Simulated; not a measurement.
Pt: strain tensor (xx, yy, zz, yz, xz, xy) = (+2.40, −0.36, −3.28, +0.41, −0.35, −1.19) %

Base system: Pt in the fcc (Cu type) structure (space group Fm-3m, No. 225; a = 3.9719 Å; relaxed with 0.1 eV smearing). Axes: x, y, z lie along the cube axes.

Perturbation: strain tensor (xx, yy, zz, yz, xz, xy) = (+2.40, −0.36, −3.28, +0.41, −0.35, −1.19) %, atoms relaxed at fixed cell.

Level of theory: PBE, no spin-orbit coupling, earlier PAW set. k-mesh 28×28×28 (Γ-centred); smearing 0.1 eV (Fermi–Dirac).

- Volume per atom: 15.46 Å³ (base 15.66 Å³)
- Space group: P-1 (No. 2) (base Fm-3m (No. 225))
- Shortest interatomic distance: 274.6 pm (base 280.9 pm)
- Energy relative to the base (free energy F): +11 meV/atom
- Pressure (mean of the normal stresses, compression positive): 3.8 GPa (base 0.0 GPa)
- Band gap: zero (base zero)
- Stress (xx, yy, zz, yz, xz, xy; compression positive): (1.0, 4.4, 6.0, -1.0, 0.5, 0.8) GPa

Final structure:

```yaml
crystal:
  lattice:
    - [-0.03048, 1.98683, 1.92884]
    - [2.02675, -0.01559, 1.91395]
    - [2.00997, 1.95516, 0.00119]
  atoms:
    - { symbol: Pt, position: [0.00000, 0.00000, 0.00000] }
```

Stability against distortions was not tested. The final runs are not spin-polarised.
